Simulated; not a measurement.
Starting structure for N on monolayer 1H WS2, one in a 3x3 cell, started at the site 'top S'.

Host crystal: monolayer 1H WS2, with a band gap (PBE, scalar-relativistic without spin-orbit coupling).

```
CELL_PARAMETERS angstrom
      9.56220     0.00000     0.00000
     -4.78110     8.28111     0.00000
      0.00000     0.00000    22.50000
ATOMIC_POSITIONS crystal
  W  0.11111 0.22222 0.50000
  W  0.11111 0.55556 0.50000
  W  0.11111 0.88889 0.50000
  W  0.44444 0.22222 0.50000
  W  0.44444 0.55556 0.50000
  W  0.44444 0.88889 0.50000
  W  0.77778 0.22222 0.50000
  W  0.77778 0.55556 0.50000
  W  0.77778 0.88889 0.50000
  S  0.22222 0.11111 0.56983
  S  0.22222 0.44444 0.56983
  S  0.22222 0.77778 0.56983
  S  0.55556 0.11111 0.56983
  S  0.55556 0.44444 0.56983
  S  0.55556 0.77778 0.56983
  S  0.88889 0.11111 0.56983
  S  0.88889 0.44444 0.56983
  S  0.88889 0.77778 0.56983
  S  0.22222 0.11111 0.43017
  S  0.22222 0.44444 0.43017
  S  0.22222 0.77778 0.43017
  S  0.55556 0.11111 0.43017
  S  0.55556 0.44444 0.43017
  S  0.55556 0.77778 0.43017
  S  0.88889 0.11111 0.43017
  S  0.88889 0.44444 0.43017
  S  0.88889 0.77778 0.43017
  N  0.22222 0.11111 0.64983
```

Method: PBE (plane waves to 420 eV, PAW).

Slab: 28 atoms; k 2x2x1, smearing 0.01 eV, dipole-corrected; 1 atoms held, the rest relaxed; held to the part of the start's symmetry that mesh and held atoms allow; spin-polarised, no spin-orbit, no U, no dispersion correction. Held atoms (counted from 1): 5.

**Question.** Which atoms move most when this structure relaxes, how far, and what energy is gained?

**Answer.** the energy falls by 0.69 eV. The run ends with a moment of 1.0 μB a cell. At the end it is bonded to S. In PBE it is, or lies within 0.03 eV of, the lowest of the starts that converged. Moves over a fifth of the largest (Å, atoms counted from 1):

```csv
atom,Δx,Δy,Δz
N28,0.00,-0.07,-0.29
```

Path of the relaxation:

```csv
step,E − E_final (eV),largest force component (eV/Å)
1,0.688,3.714
2,0.404,3.525
3,0.201,2.784
4,0.075,1.535
5,0.010,0.324
7,0.000,0.073
8,0.000,0.005
```
